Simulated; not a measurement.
## Step by step: formation energy of LiC24 (P31m) from the elements

This concerns the formation energy of LiC24 (P31m) from the elements. Reaction: Li (bcc) + 24 C (graphite) → LiC24 (P31m). The sign is products less reactants. The value is per atom of the solid.

LiC24 (P31m), 25 atoms in the cell; this is a structure built by hand that this text hasn't matched to a measured one. Conventional cell: a = b = 4.2779 Å, c = 13.8488 Å, α = β = 90.00°, γ = 120.00°.

Method: PAW, neutral cells at 0 K with nuclei at rest, on structures from PBE+D3(BJ). The program runs with its default PAW set. Larger cells are relaxed from a start prepared with the learned potential CHGNet, on a coarser mesh till forces fall under 0.03 eV/Å, which some starts already meet.

Total energies of the cells in eV, at zero smearing width. They compare only within one column; the weights balance every element.

| cell | atoms | weight | PBE+D3(BJ) |
|---|---|---|---|
| LiC24 (P31m) | 25 | +1 | -6230.73586 |
| Li (bcc) | 1 | −1 | -204.86466 |
| C (graphite) | 4 | −6 | -1004.33912 |

PBE+D3(BJ): (-6230.73586) − (-204.86466) − 6 × (-1004.33912) = 0.164 eV; dividing by 25 atoms gives 0.0065 eV/atom.

What follows from the PBE+D3(BJ) value: A formula unit of LiC24 has 25 atoms, so it forms with the 0.164 eV found before the division, or about 16 kJ/mol at 96.485 kJ/mol per eV.
